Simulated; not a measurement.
# InAs under a change: biaxial strain +3.56 %, plane normal [001], relaxed out of plane

Base system: InAs in the zinc blende structure (space group F-43m, No. 216; a = 6.109 Å). Axes: x, y, z lie along the cube axes.

The change: biaxial strain +3.56 %, plane normal [001], relaxed out of plane (Cartesian); in-plane vectors clamped, the third vector and the atoms free.

The values are results of r2SCAN, no spin-orbit coupling, not measurements. k-mesh 9×9×9 (Γ-centred); smearing 0.05 eV (Fermi–Dirac).

The volume per atom goes up by 0.85 Å³ (28.50 Å³ → 29.35 Å³) and the space group becomes I-4m2 (No. 119) (base: F-43m (No. 216)). The energy grows by 16 meV/atom and the pressure (mean of the normal stresses, compression positive) falls by 1.66 GPa, from 0.01 GPa to -1.65 GPa. The base has a band gap of 0.08 eV; in the strained cell the band edges are inverted at Γ and cross close to it, so no gap is given for it. The out-of-plane strain amounts to -3.99 %. The ratio −ε⊥/ε∥ is 1.12 and the mean in-plane stress (compression positive) is -2.5 GPa.

Final structure (turned so that z lies along the plane normal):

```xyz
2
Lattice="4.4736 0.0000 0.0000 0.0000 4.4736 0.0000 2.2368 -2.2368 2.9327" Properties=species:S:1:pos:R:3 pbc="T T T"
As     2.2368     0.0000     1.4663
In     0.0000     0.0000     0.0000
```

No phonon test of stability was made. The zero or small gap of InAs can change with the level of theory.
